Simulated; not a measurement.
Start from KTaO₃ in the cubic perovskite structure (space group Pm-3m, No. 221; a = 3.989 Å). Axes: x, y, z lie along the cube axes.

Calculations: r2SCAN (plane waves to 500 eV, PAW, no spin-orbit coupling), earlier PAW set.

For the base:

```
Property               Value
-------------------  -------
Band gap             2.64 eV
Smallest direct gap  3.30 eV
```

The change: a pure shear with ε_xz = ε_zx = 0.0387, at fixed cell. Symmetry (Cmmm) holds all atoms at their ideal fractional positions, so polar shifts off centre are not allowed.

Q: Predict the new band gap.

A: The band gap drops by 0.22 eV, from 2.64 eV to 2.42 eV.

Q: What does the calculation give for the smallest direct gap after the change?

A: The smallest direct gap falls by 0.392 eV (3.30 eV → 2.90 eV).

Q: What does the calculation give for the energy relative to the base after the change?

A: The energy rises by 26 meV/atom.

Q: What does the calculation give for the stress after the change?

A: The stress (xx, yy, zz, yz, xz, xy; compression positive) amounts to (0.30, 0.18, 0.30, 0.00, -8.46, 0.00) GPa.

Spin-orbit coupling, missing from the scalar runs, can matter with Ta. The cells carry an imposed strain or load. No phonon test of stability was made.

The program is a first-principles code.
